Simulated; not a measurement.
## YCl (space group R-3m, No. 166; ferromagnetic; layered, stacked along the Cartesian z axis)

```
YCl
1.0
    1.86343     1.07585     9.20435
   -1.86343     1.07585     9.20435
    0.00000    -2.15171     9.20435
Y Cl
2 2
Direct
  0.78306   0.78306   0.78306
  0.21694   0.21694   0.21694
  0.61244   0.61244   0.61244
  0.38756   0.38756   0.38756
```

All numbers come from r2SCAN+rVV10, PAW, 500 eV (no spin-orbit coupling). k-mesh 14×14×14 (Γ-centred); smearing 0.05 eV (Fermi–Dirac).

| Item | Value |
|---|---|
| Volume per atom | 27.68 Å³ |
| Density | 3.73 g/cm³ |
| Band gap | zero |
| Magnetic state | ferromagnetic, 1.70 μB per four-atom cell |
| Total energy | -2472.358 eV/atom (σ→0; compares only within this code and set-up) |

The magnetic state is the one reached from the starting moments; the real material's order can differ, and small cells can't hold many antiferromagnetic ones. Stability against distortions was not tested.
